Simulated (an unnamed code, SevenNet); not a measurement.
**How the equilibrium volume per atom of AlB2-type YSi2 moves with the method**

No measured value is used here.

| level (code) | value (Å³/atom) |
|---|---|
| SevenNet-l3i5 (SevenNet) | (withheld) |
| LDA (unnamed code) | 18.14 |
| PBE (unnamed code) | 19.22 |
| PBE-D3(BJ) (unnamed code) | 18.44 |
| r²SCAN-D4 (unnamed code) | 18.91 |

Task: Complete the blanks.

Result: 
- SevenNet-l3i5 (SevenNet), value (Å³/atom): 19.30

SevenNet-l3i5, LDA, PBE, PBE-D3(BJ), r²SCAN-D4: the relaxation could not lower the start's symmetry, so the cell can be a saddle point above a distorted one. The unnamed code's density-functional and Hartree–Fock values are scalar-relativistic unless marked +SOC, with PAW data made under PBE.

Machine-learned potentials (SevenNet-l3i5) are trained on DFT data, which may include these solids.

The unnamed code is a first-principles code.
